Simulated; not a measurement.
# Step by step: reaction energy

We look at the reaction energy. Reaction: Mg (hcp) + 11 GaN (wurtzite) → Mg(GaN)11 (P3m1). A negative value means that the right-hand side lies lower.

Mg(GaN)11 (P3m1), 23 atoms in the cell; this is a structure built by hand that this text hasn't matched to a measured one. Conventional cell: a = b = 3.207 Å, c = 31.063 Å, α = β = 90.00°, γ = 120.00°.

GaN (wurtzite, P6₃mc), 4 atoms in the cell. Conventional cell: a = b = 3.2184 Å, c = 5.2432 Å, α = β = 90.00°, γ = 120.00°.

Method: PAW, neutral cells at 0 K with nuclei at rest, on structures from PBE. The program runs with its default PAW set. Other levels take these structures. The lattices are those relaxed with PBE, so at other levels the solids can be strained, which adds to the spread. Larger cells are relaxed from a start prepared with the learned potential CHGNet, on a coarser mesh till forces fall under 0.03 eV/Å, which some starts already meet. A dispersion term (D3(BJ), or D4 for r2SCAN) was computed beside these levels and is taken off wherever the name lacks it.

Total energies of the cells in eV, at zero smearing width. They compare only within one column; the weights balance every element.

```csv
cell,atoms,weight,r2SCAN,LDA
Mg(GaN)11 (P3m1),23,+2,-47866.00774,-46803.69101
Mg (hcp),2,−1,-3852.81142,-3803.18790
GaN (wurtzite),4,−11,-8352.74405,-8164.08713
```

r2SCAN: 2 × (-47866.00774) − (-3852.81142) − 11 × (-8352.74405) = 0.981 eV; dividing by 2 gives 0.49 eV.

LDA: 2 × (-46803.69101) − (-3803.18790) − 11 × (-8164.08713) = 0.764 eV; dividing by 2 gives 0.38 eV.

What follows from the r2SCAN value: Per mole of the reaction as written, 0.490 eV × 96.485 = 47.3 kJ.
